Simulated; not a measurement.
Cost and result by functional for the adsorption energy of F on the 1x1 (110) surface of 3C silicon carbide (cut with top plane C + Si), one in a 2x2 cell, started at the site 'hollow Si', in the program (plane waves, PAW). Single points on the PBE structure, on one kind of machine; costs are rough ratios of the slab run's core time (references not counted) to the cheapest single point. r2SCAN's cost holds its higher cutoff (500 against 420 eV). Differences are taken against r2SCAN for comparison alone: no measured value is at hand, so the table doesn't rank accuracy.

Set-up: 49 atoms, 7.7 Å thick at the start under the adsorbate (thin: gaps and levels are the slab's own); mesh 3x3x1; 0.01 eV smearing; dipole correction on; 24 atoms held, the rest relaxed; start symmetry kept, larger cells not searched; spin-polarised, ending with about 1.0 μB a cell; orders that need a larger cell were not tried, no spin-orbit, no U, no dispersion correction. At the end it is bonded to Si. In PBE it is, or lies within 0.03 eV of, the lowest of the starts that converged. These notes are the PBE run's. RPBE: The program's check for a lower electronic state was not made. r2SCAN: The program's check for a lower electronic state was not made. Adsorption energies are against ½ F2(g). A negative adsorption energy means that the adsorbate is more stable on the surface than in its reference.

```csv
functional,relative cost,adsorption energy (eV),less r2SCAN (eV)
RPBE,1,-4.01,0.50
r2SCAN,2,-4.51,0.00
PBE (the relaxed run's value),–,-4.14,0.37
```

The values span 0.50 eV, while the single points' costs differ by a factor of roughly 2. Differences are of unrounded values.

The program is an electronic-structure code.
